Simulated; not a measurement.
(AlN)7/(GaN)7 zinc blende (110) superlattice on SiC (AlN and GaN held in this type, which need not be the stable form), space group Pmm2.

The geometry comes from a PBE relaxation.

```xyz
28
Lattice="3.0971 0.0000 0.0000 0.0000 4.3798 0.0000 0.0000 0.0000 22.4359" Properties=species:S:1:pos:R:3 pbc="T T T"
Al     0.0000    -0.0098    -0.0082
N      1.5485     1.0674     0.0145
Al     1.5485     2.1771     1.5542
N      0.0000     3.2727     1.5481
Al     0.0000    -0.0155     3.1110
N      1.5485     1.0837     3.1128
Al     1.5485     2.1738     4.6727
N      0.0000     3.2738     4.6727
Al     0.0000    -0.0155     6.2345
N      1.5485     1.0837     6.2326
Al     1.5485     2.1771     7.7912
N      0.0000     3.2727     7.7973
Al     0.0000    -0.0098     9.3537
N      1.5485     1.0674     9.3310
Ga     1.5485     2.1770    10.9549
N      0.0000     3.3354    10.9357
Ga     0.0000    -0.0128    12.5969
N      1.5485     1.1322    12.6019
Ga     1.5485     2.1799    14.2459
N      0.0000     3.3217    14.2446
Ga     0.0000    -0.0095    15.8907
N      1.5485     1.1315    15.8907
Ga     1.5485     2.1799    17.5355
N      0.0000     3.3217    17.5368
Ga     0.0000    -0.0128    19.1845
N      1.5485     1.1322    19.1795
Ga     1.5485     2.1770    20.8265
N      0.0000     3.3354    20.8457
```

These are HSE06 (plane waves to 420 eV, PAW) values and carry that method's errors. Scalar-relativistic, without spin–orbit coupling. Its k-point mesh 6×4×1, Fermi–Dirac width 0.01 eV. HSE06 ran on meshes of its own (6×4×1); its edges and gaps are taken over the mesh and over extra points off it, mostly where PBE has its edges.

Problem. List the levels next to the gap at (0.000, 0.000, 0.500) of this cell's own (folded) zone, from the top of the valence band (the table ends after a fixed count of bands, which can cut a degenerate set).

Solution. 
| band | E − E_v (eV) |
|---|---|
| v4 | -0.495 |
| v3 | -0.260 |
| v2 | -0.186 |
| v1 | 0.000 |
| c1 | 3.486 |
| c2 | 3.863 |
| c3 | 4.212 |
| c4 | 4.244 |
